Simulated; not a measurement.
Base system: RbCl in the rock salt structure (space group Fm-3m, No. 225).

```
CELL_PARAMETERS angstrom
      0.00000     3.30692     3.30692
      3.30692     0.00000     3.30692
      3.30692     3.30692     0.00000
ATOMIC_POSITIONS crystal
  Cl 0.00000 0.00000 0.00000
  Rb 0.50000 0.50000 0.50000
```

Cartesian axes are those of the cell as printed.

Calculations: unnamed code, r2SCAN, PAW, cutoff 500 eV, no SOC.

Before the change:

Electron mass: 0.43 mₑ (at Γ)
Band gap: 5.55 eV

Modification: compressive biaxial strain of 2.12 % in the plane normal to [111], as in epitaxy on a mismatched substrate; the out-of-plane cell vector and the atoms relax.

Q: How does this affect the electron mass, band gap and energy relative to the base?

A: The electron mass remains 0.43 mₑ (at Γ); the band gap grows by 0.03 eV to 5.58 eV; the energy rises by 2.2 meV/atom.

Effective masses come from finite differences of ±0.01 Å⁻¹. Stability against distortions was not tested.
